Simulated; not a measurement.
C11b WSi2

Method: r²SCAN-D4 (plane waves, PAW).

Run with plane-wave cutoff 500 eV, 18×18×18 k mesh, Fermi–Dirac smearing 0.05 eV, no spin polarisation, scalar-relativistic PAW data made under PBE.

Cell (relaxed at this level):

```cif
data_Si2W
_chemical_formula_sum 'Si2 W1'
_space_group_name_H-M_alt 'P 1'
_space_group_IT_number 1
_cell_length_a 4.50391
_cell_length_b 4.50391
_cell_length_c 4.50391
_cell_angle_alpha 138.358
_cell_angle_beta 138.358
_cell_angle_gamma 60.356
loop_
_space_group_symop_operation_xyz
  'x, y, z'
loop_
_atom_site_label
_atom_site_type_symbol
_atom_site_fract_x
_atom_site_fract_y
_atom_site_fract_z
_atom_site_occupancy
Si1 Si 0.66530 0.66530 0.00000 1
Si2 Si 0.33470 0.33470 0.00000 1
W1 W 0.00000 0.00000 0.00000 1
```

For C11b WSi2, the volume per atom is 13.31 Å³/atom and the equilibrium lattice constant a is 3.202 Å. The lattice parameter c comes out as 7.787 Å.

Measured, for comparison: lattice constant a 3.214 Å, lattice parameter c 7.831 Å (temperature not stated, no zero-point or thermal correction; as tabulated in Pavlosiuk et al. (2022), arXiv:2202.05362). Computed (rounded) less measured: lattice constant a -0.4 %, lattice parameter c -0.6 %. A static lattice is as a rule a little smaller and stiffer than an uncorrected measurement, which narrows the difference in the lattice constant a, lattice parameter c and would widen misses of the other sign.

Spin–orbit coupling is not included.

Static lattice: no zero-point or thermal effects.
